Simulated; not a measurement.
## Rock-salt PrN

The numbers are results of PBE-D4 (PAW), not measurements.

Settings: plane-wave cutoff 500 eV, spin-polarised with parallel moments, scalar-relativistic PAW data made under PBE.

Cell: relaxed at this level.

```
Item                                Result
---------------------------  -------------
equilibrium volume per atom  15.68 Å³/atom
lattice parameter a                5.006 Å
```

Note: the magnetic order was assumed, not searched for or taken from measurement; the 4f shell is treated without U or exact exchange, so its levels and filling can be wrong; the volume lies 8 % below that of the published cell.

Spin–orbit coupling is not included.

The computed numbers hold no vibrational or temperature effects.

Computing time: roughly 30 core-seconds.
